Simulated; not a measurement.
The starting structures come from a database of crystals and need not be the phases stable at ambient conditions.

 Where the default PAW files enter, the runs use the earlier of the program's two default sets.

Data:

```yaml
crystal:
  lattice:
    - [3.08352, 0.00000, 0.00000]
    - [0.00000, 8.05093, 0.00000]
    - [0.00000, -4.02546, 6.97231]
  atoms:
    - { symbol: Ge, position: [0.25000, 0.23548, 0.82915] }
    - { symbol: Ge, position: [0.75000, 0.76452, 0.17085] }
    - { symbol: Ge, position: [0.75000, 0.82915, 0.59367] }
    - { symbol: Ge, position: [0.25000, 0.17085, 0.40633] }
    - { symbol: Ge, position: [0.25000, 0.59367, 0.76452] }
    - { symbol: Ge, position: [0.75000, 0.40633, 0.23548] }
    - { symbol: N, position: [0.25000, 0.33333, 0.66667] }
    - { symbol: N, position: [0.75000, 0.66667, 0.33333] }
    - { symbol: N, position: [0.25000, 0.97272, 0.66963] }
    - { symbol: N, position: [0.75000, 0.02728, 0.33037] }
    - { symbol: N, position: [0.75000, 0.66963, 0.69691] }
    - { symbol: N, position: [0.25000, 0.33037, 0.30309] }
    - { symbol: N, position: [0.25000, 0.69691, 0.02728] }
    - { symbol: N, position: [0.75000, 0.30309, 0.97272] }
```

Space group of this cell: P6_3/m. The cell is taken as given; by PBEsol its mean pressure is 0.6 GPa.

Level of theory: PBEsol (plane waves, PAW).

The current runs along the normal of the first two printed vectors; no spin-orbit coupling. Scaled by the factor s: all lengths (ions clamped). The meshes follow the cell: 10×6×6 and 10×4 across at s = 0.98, 10×6×6 and 10×4 across at s = 1.00, 10×4×4 and 10×4 across at s = 1.02.

```csv
s,mean pressure (GPa),band gap (eV)
0.98,14.5,?
1.00,0.6,2.11
1.02,-9.8,1.45
```

Q: Take the slope of the band gap against ln s from the two given rows, extrapolate to s = 0.98, and say what the run there gives.

A: Slope = (1.45 − 2.11) / ln 1.02 = -33.3 eV. The line gives 2.11 + (-33.3) × ln 0.98 = 2.78 eV. The run gives 2.79 eV, which agrees with the line to within the rounding of the gaps.
